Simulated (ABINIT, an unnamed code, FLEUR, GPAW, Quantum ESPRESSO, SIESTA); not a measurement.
**One structure in several programs: TiN2 (I4/mcm, 6 atoms in the cell)**

Self-consistent single point, at a second geometry (lattice scaled by 0.98). First geometry:

```yaml
crystal:
  lattice:
    - [-2.17406, 2.17406, 2.66190]
    - [2.17406, -2.17406, 2.66190]
    - [2.17406, 2.17406, -2.66190]
  atoms:
    - { symbol: Ti, position: [0.25000, 0.25000, 0.00000] }
    - { symbol: Ti, position: [0.75000, 0.75000, 0.00000] }
    - { symbol: N, position: [0.11252, 0.38748, 0.50000] }
    - { symbol: N, position: [0.88748, 0.61252, 0.50000] }
    - { symbol: N, position: [0.38748, 0.88748, 0.27496] }
    - { symbol: N, position: [0.61252, 0.11252, 0.72504] }
```

Shared settings, as the unnamed code writes them: kpoints.mp_grid.grid = 9 9 9; scf.occupations.method = fermi_dirac; scf.occupations.width = 0.1 eV. Potentials and cutoffs stand in the table.

```
code                                                                                                                                      model  ΔF from the first geometry (meV/atom)  pressure (GPa)  largest force (eV/Å)           cutoff
----------------  -----------------------------------------------------------------------------------------------------------------------------  -------------------------------------  --------------  --------------------  ---------------
ABINIT                                                                                       PBEsol, PAW (JTH v2.0 PBE PAW, files made for PBE)                                   -0.3            9.69                 0.417            60 Ry
GPAW                                                                                      PBEsol, GPAW PAW datasets PBEsol (made by gpaw-setup)                                    1.9               –                 0.420           900 eV
FLEUR                                                                           PBEsol, all-electron FLAPW (FLEUR), scalar-relativistic valence                                   -0.3               –                     –  Kmax 4.8 1/bohr
unnamed                                                                                                         PBEsol, PAW files made with PBE                                   -2.7            8.49                 0.446          default
Quantum ESPRESSO                                                          PBEsol, PseudoDojo standard norm-conserving (PBESOL) pseudopotentials                                   -0.6            9.75                 0.666            85 Ry
SIESTA            GGA PBEsol, numerical atomic orbitals TZP, PseudoDojo PBEsol standard norm-conserving potentials (rewritten from UPF to PSML)                                   -4.0            8.90                 1.074      grid 400 Ry
```

For the unnamed code (by 0.5 GPa) the energy change implies a higher mean pressure, against the two pressures, than for the other programs: a sign of finite-basis (Pulay) stress.

A dash marks a value that a program does not give, or that is left out as unsure.

On the unnamed code's run: spin polarisation is off, so a magnetic state, if there is one, cannot be reached.

The spread over the programs that give each value: ΔF from the first geometry within 5.9 meV/atom; pressure within 1.26 GPa; largest force within 0.657 eV/Å.

SIESTA uses small atom-centred bases, whose incompleteness enters pressures, forces and empty levels differently from a plane-wave cutoff. FLEUR treats all electrons, but the usual bases taken here (sphere radii, linearisation, local orbitals, empty states) were not tested for convergence, so the values are no reference for the others. The unnamed code's pressure is given at a fixed set of plane waves, as the other plane-wave codes print theirs; with its correction for the finite basis it is 9.02 GPa (the shift of 0.53 GPa shows how far the cutoff is from converged). The pressure of GPAW is left out: its cutoff lies under the one at which its stress was checked. In the pressure, the unnamed code (by 1.20) lies more than 1 GPa from the median of the plane-wave programs. In the force vectors, Quantum ESPRESSO (by 0.907) and SIESTA (by 0.655) lie more than 0.08 eV/Å from the median of the plane-wave programs.

The starting cell comes from a database of computed structures (which also holds hypothetical and non-ambient phases and stackings), without a prior relaxation at this level. For this run, on top of that: lattice scaled by 0.98.

Keys are those of the unnamed code.
